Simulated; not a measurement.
## A computed series for Bi2Se3: stacking variants

Base system: Bi2Se3 in the Bi2Te3 type structure (space group R-3m, No. 166; a = 4.0815 Å, c = 27.6641 Å (hexagonal axes)).

Each stacking is fully relaxed; shifts [u, v] are in units of the layer's in-plane vectors (at 120° in hexagonal layers), while a₁, a₂ are such vectors taken at 60°.

Levels (PAW, earlier PAW set): PBEsol-D3(BJ) (420 eV, no SOC); r2SCAN (500 eV, scalar-relativistic without spin-orbit coupling); HSE06 (420 eV, no spin-orbit coupling).

Band gaps by level, all at the geometries relaxed with PBEsol-D3(BJ):

| case | PBEsol-D3(BJ) | r2SCAN | HSE06 |
|---|---|---|---|
| base | zero | 0.30 eV | 0.43 eV |
| one layer a cell, next layer shifted by (a₁+a₂)/3, start R-3m | 0.40 eV | 0.76 eV | 0.91 eV |
| one layer a cell, next layer shifted by [0, 0], start P-3m1 | 0.11 eV | 0.47 eV | 0.60 eV |

Single points use the geometry relaxed with PBEsol-D3(BJ). HSE06 gaps are upper bounds (no full band path). With Bi present, leaving out spin-orbit coupling can change the band edges. Stability against distortions was not tested. The final runs are not spin-polarised. Gaps under 0.05 eV, about the width of the smearing, are given as zero. A zero or small gap of Bi2Se3 can be the functional's error rather than a property of the material.
